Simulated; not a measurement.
A junction of Si and ZnSe (zinc blende or diamond type) with the (110) plane, the lattice of Si, plain interfaces has a valence offset of -0.84 eV and a conduction offset of +0.18 eV (ZnSe less Si; cell of 7/7 layers).

Plane-wave PAW runs of the program at 420 eV without spin–orbit coupling: superlattices relaxed at PBE give the line-up of the potential, and HSE06 the edges of the strained bulks, on coarser meshes and at the points of PBE's edges. Conduction edges are the lowest valleys, and lattices are PBE's, which mostly lie over measured ones. Materials are held in the type named, stable or not, and perovskites are cubic and untilted by symmetry.

The pair is picked from cases where an offset moves by 0.05 eV or more; larger jumps than 0.2 eV per 1 % of strain, or 0.6 eV, are left out as doubtful line-ups.

### Question
How do they change on going to the lattice of ZnSe, all else kept?

### Answer
The valence offset moves by -0.52 eV to -1.36 eV, and the conduction offset moves by -0.13 eV to +0.05 eV.
